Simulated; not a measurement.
Consider C in the graphite type structure (space group P6_3/mmc, No. 194).

```
CELL_PARAMETERS angstrom
      2.46500     0.00000     0.00000
     -1.23250     2.13475     0.00000
      0.00000     0.00000     6.73046
ATOMIC_POSITIONS crystal
  C  0.00000 0.00000 0.25000
  C  0.00000 0.00000 0.75000
  C  0.33333 0.66667 0.25000
  C  0.66667 0.33333 0.75000
```

Cartesian axes are those of the cell as printed.

All numbers come from an electronic-structure code, PBE-D3(BJ), PAW, cutoff 420 eV, without spin-orbit coupling.

One change was made to it. Results:

The shortest interatomic distance grows by 0.032 Å (1.423 Å → 1.455 Å); the pressure goes from zero to -17.4 GPa; the band gap is still zero; the space group stays P6_3/mmc (No. 194).

Q: What was done to the base?
(A) isotropic strain −2.67 %
(B) uniaxial strain ε_zz = +0.28 %
(C) biaxial strain +2.26 %, plane normal [001]
(D) isotropic strain −5.16 %

A: C, biaxial strain +2.26 %, plane normal [001], with the cell height relaxed. For comparison, the pressure in the other runs: isotropic strain −5.16 % gives 61.0 GPa; uniaxial strain ε_zz = +0.28 % gives 0.0 GPa; isotropic strain −2.67 % gives 28.0 GPa.

The k-mesh was 15×15×5, Γ-centred. Each relaxation kept the symmetry of its starting cell; stability was not tested. The cell may lie outside the range where this phase exists. Whether a small gap is open or closed can change with the level of theory.
